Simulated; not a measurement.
# A computed series for NaI: response to strain

The parent structure is NaI in the rock salt structure (space group Fm-3m, No. 225).

```xyz
2
Lattice="0.0000 3.2640 3.2640 3.2640 0.0000 3.2640 3.2640 3.2640 0.0000" Properties=species:S:1:pos:R:3 pbc="T T T"
Na     0.0000     0.0000     0.0000
I      3.2640     3.2640     3.2640
```

Cartesian axes are those of the cell as printed.

Strains are applied to the cell and any free atomic positions relax; under biaxial strain the out-of-plane vector relaxes too.

Level of theory: plane-wave PAW DFT at the PBE level (unnamed code 420 eV), no spin-orbit coupling.

Candidates:
(a) biaxial strain +2.08 %, plane normal [111], relaxed out of plane
(b) biaxial strain −0.83 %, plane normal [111], relaxed out of plane
(c) biaxial strain −2.50 %, plane normal [111], relaxed out of plane
(d) biaxial strain +1.25 %, plane normal [111], relaxed out of plane

Question: Order them by out-of-plane strain, highest first.

Answer: (c) biaxial strain −2.50 %, plane normal [111], relaxed out of plane (+2.16 %), (b) biaxial strain −0.83 %, plane normal [111], relaxed out of plane (+0.74 %), (d) biaxial strain +1.25 %, plane normal [111], relaxed out of plane (-1.04 %), (a) biaxial strain +2.08 %, plane normal [111], relaxed out of plane (-1.75 %)

Whether these cells are dynamically stable was not tested.
